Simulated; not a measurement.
The reference is GaN in the zinc blende structure (space group F-43m, No. 216; a = 4.5488 Å). Axes: x, y, z lie along the cube axes.

Method: PBE, scalar-relativistic without spin-orbit coupling, earlier PAW set.

Now apply this change: a free-standing slab of 4 layers (8 atoms, 2 a layer) is cut normal to [110], with 15 Å of vacuum and the in-plane cell held at bulk.

### Question
What does the calculation give for the gap character after the change?

### Answer
The gap character comes out as indirect, Γ–Z (60 % along) → Γ.

### Question
Estimate the effect on the excess energy per area of both faces.

### Answer
The excess energy per area of both faces (slab less bulk energy over the cell's area: twice a surface energy) comes out as 3.35 J/m².

The excess energy carries the mismatch between the slab's and the bulk's meshes. No phonon test of stability was made. This is not the structure that GaN has at room temperature and ambient pressure. Labels are those of the standard path for the cell's own space group.
